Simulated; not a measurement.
Start from LaAlO$_{3}$ (space group R-3c, No. 167; a = 5.368 Å, c = 13.110 Å (hexagonal axes)). Axes: x lies along a and z along c of the hexagonal cell.

Computed with r2SCAN, no spin-orbit coupling.

Strains are applied to the cell and any free atomic positions relax.

One change was made to it. Results:

```json
[
 {"quantity": "energy relative to the base (free energy F)", "base": "0 meV/atom", "after": "+15 meV/atom"},
 {"quantity": "pressure (mean of the normal stresses, compression positive)", "base": "0.00 GPa", "after": "-0.77 GPa"},
 {"quantity": "shortest interatomic distance", "base": "190.3 pm", "after": "186.8 pm"}
]
```

Which change produced these results?
A) tensor shear ε_xz = −1.39 %
B) tensor shear ε_xz = +2.54 %
C) strain tensor (xx, yy, zz, yz, xz, xy) = (−0.36, −1.54, +2.62, +1.49, −1.28, +1.04) %
D) isotropic strain −2.66 %

C, strain tensor (xx, yy, zz, yz, xz, xy) = (−0.36, −1.54, +2.62, +1.49, −1.28, +1.04) %. For comparison, the energy relative to the base in the other runs: isotropic strain −2.66 % gives +47 meV/atom; tensor shear ε_xz = +2.54 % gives +9.4 meV/atom; tensor shear ε_xz = −1.39 % gives +2.6 meV/atom.

Whether these cells are dynamically stable was not tested.
